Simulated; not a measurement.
**hcp Ru (0 0 1) on corundum In2O3 (0 0 1) (film strained to the substrate, started from cuts of the bulks and a machine-learned relaxation; slabs In12O18 and Ru24, which can lie off the formulas)**

A periodic stack without vacuum, hcp Ru (0 0 1) on corundum In2O3 (0 0 1) (film strained to the substrate, started from cuts of the bulks and a machine-learned relaxation; slabs In12O18 and Ru24, which can lie off the formulas): substrate slab In12O18, film Ru24, surface cells [[0, 1], [-1, 0]] and [[0, -2], [2, 0]], film strained by +2.4 and +2.4 %, outermost planes In/In and Ru/Ru as cut, which need not be the usual terminations and can put a slab off its formula.

The start was prepared with a machine-learned potential, and the result is one local minimum, with the in-plane cell held and forces under 0.04 eV/Å; the film can end far from its bulk form.

Method: PBE (plane waves to 420 eV, PAW). Scalar-relativistic, without spin–orbit coupling; the runs are not spin-polarised; PBE gaps are too small against experiment. Its k-point mesh 6×6×1, Fermi–Dirac width 0.05 eV.

interface area: 26.9 Å²
period: 28.17 Å
heights between the nearest atoms of the two slabs at the two interfaces: 2.38 and 2.17 Å
In–Ru contacts across the interfaces within 1.22 times the sum of covalent radii: 4, mean 2.81 Å
O–Ru contacts across the interfaces within 1.22 times the sum of covalent radii: 3, mean 2.22 Å

```yaml
crystal:
  lattice:
    - [5.57472, -0.00039, 0.10491]
    - [2.78711, 4.82841, 0.08362]
    - [-0.61928, -0.21449, 28.16051]
  atoms:
    - { symbol: In, position: [0.63959, 0.74590, 0.08979] }
    - { symbol: In, position: [0.97302, 0.07933, 0.10344] }
    - { symbol: In, position: [0.30617, 0.41215, 0.05427] }
    - { symbol: In, position: [0.30673, 0.41304, 0.17745] }
    - { symbol: O, position: [0.95643, 0.44023, 0.13856] }
    - { symbol: O, position: [0.70856, 0.39571, 0.04966] }
    - { symbol: O, position: [0.62865, 0.06374, 0.13839] }
    - { symbol: O, position: [0.92015, 0.81455, 0.04971] }
    - { symbol: O, position: [0.33388, 0.73527, 0.13850] }
    - { symbol: O, position: [0.28931, 0.02636, 0.04968] }
    - { symbol: In, position: [0.97416, 0.08005, 0.26262] }
    - { symbol: In, position: [0.30779, 0.41342, 0.28988] }
    - { symbol: In, position: [0.64015, 0.74635, 0.20021] }
    - { symbol: In, position: [0.64159, 0.74705, 0.35029] }
    - { symbol: O, position: [0.27286, 0.78656, 0.31642] }
    - { symbol: O, position: [0.00812, 0.71181, 0.22925] }
    - { symbol: O, position: [0.97018, 0.37867, 0.31643] }
    - { symbol: O, position: [0.30763, 0.11428, 0.22926] }
    - { symbol: O, position: [0.68097, 0.07549, 0.31639] }
    - { symbol: O, position: [0.60563, 0.41382, 0.22931] }
    - { symbol: In, position: [0.30884, 0.41398, 0.44448] }
    - { symbol: In, position: [0.64218, 0.74755, 0.45931] }
    - { symbol: In, position: [0.97501, 0.08060, 0.37571] }
    - { symbol: In, position: [0.97614, 0.08050, 0.51516] }
    - { symbol: O, position: [0.61108, 0.10125, 0.49270] }
    - { symbol: O, position: [0.34405, 0.05298, 0.40410] }
    - { symbol: O, position: [0.32029, 0.71643, 0.49244] }
    - { symbol: O, position: [0.63398, 0.44917, 0.40405] }
    - { symbol: O, position: [0.99584, 0.42402, 0.49220] }
    - { symbol: O, position: [0.94744, 0.74011, 0.40419] }
    - { symbol: Ru, position: [0.13908, 0.74102, 0.59980] }
    - { symbol: Ru, position: [0.63371, 0.74281, 0.59950] }
    - { symbol: Ru, position: [0.13346, 0.24712, 0.60006] }
    - { symbol: Ru, position: [0.63234, 0.24012, 0.59956] }
    - { symbol: Ru, position: [0.30116, 0.91139, 0.67090] }
    - { symbol: Ru, position: [0.80347, 0.90913, 0.67072] }
    - { symbol: Ru, position: [0.30268, 0.41020, 0.67355] }
    - { symbol: Ru, position: [0.80123, 0.40898, 0.67082] }
    - { symbol: Ru, position: [0.13566, 0.74546, 0.74710] }
    - { symbol: Ru, position: [0.63650, 0.74368, 0.74640] }
    - { symbol: Ru, position: [0.13505, 0.24361, 0.74706] }
    - { symbol: Ru, position: [0.63821, 0.24214, 0.74711] }
    - { symbol: Ru, position: [0.30857, 0.90936, 0.82280] }
    - { symbol: Ru, position: [0.80228, 0.90749, 0.82283] }
    - { symbol: Ru, position: [0.30392, 0.41080, 0.82382] }
    - { symbol: Ru, position: [0.80066, 0.41554, 0.82282] }
    - { symbol: Ru, position: [0.13576, 0.75596, 0.89733] }
    - { symbol: Ru, position: [0.63805, 0.74459, 0.90100] }
    - { symbol: Ru, position: [0.12904, 0.24220, 0.89732] }
    - { symbol: Ru, position: [0.64942, 0.23557, 0.89733] }
    - { symbol: Ru, position: [0.30026, 0.93159, 0.97275] }
    - { symbol: Ru, position: [0.82539, 0.89716, 0.97274] }
    - { symbol: Ru, position: [0.30546, 0.41168, 0.96306] }
    - { symbol: Ru, position: [0.79104, 0.40648, 0.97275] }
```
